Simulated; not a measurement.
Take WSe₂ in the 2H-MoS2 type structure (space group P6_3/mmc, No. 194; a = 3.279 Å, c = 12.786 Å; layered, stacked along the Cartesian z axis) as the base.

The values are results of PBE-D3(BJ) (plane waves to 420 eV, PAW, spin-orbit coupling left out), earlier PAW set, not measurements.

For the base:

Volume per atom: 19.84 Å³

Modification: the layers are restacked (two layers a cell, second turned by 180° and shifted by a/√3 one way, start P6_3/mmc; a/√3 is a third of the long diagonal of a hexagonal layer's cell, and shifts in brackets are in units of the in-plane vectors) and relaxed.

Starting cell:

```
CELL_PARAMETERS angstrom
     -1.63949    -2.83969     0.00000
     -1.63949     2.83969     0.00000
      0.00000     0.00000   -12.78582
ATOMIC_POSITIONS crystal
  Se 0.66667 0.33333 0.00000
  W  0.33333 0.66667 0.86827
  Se 0.66667 0.33333 0.73654
  Se 0.66667 0.33333 0.50000
  W  0.00000 0.00000 0.36827
  Se 0.66667 0.33333 0.23654
```

Question: What does the calculation give for the volume per atom and energy relative to the base after the change?

Answer: The volume per atom goes up by 1.80 Å³ (19.84 Å³ → 21.64 Å³); the energy grows by 36 meV/atom.

Whether these cells are dynamically stable was not tested.

The program is a quantum-chemistry and plane-wave code.
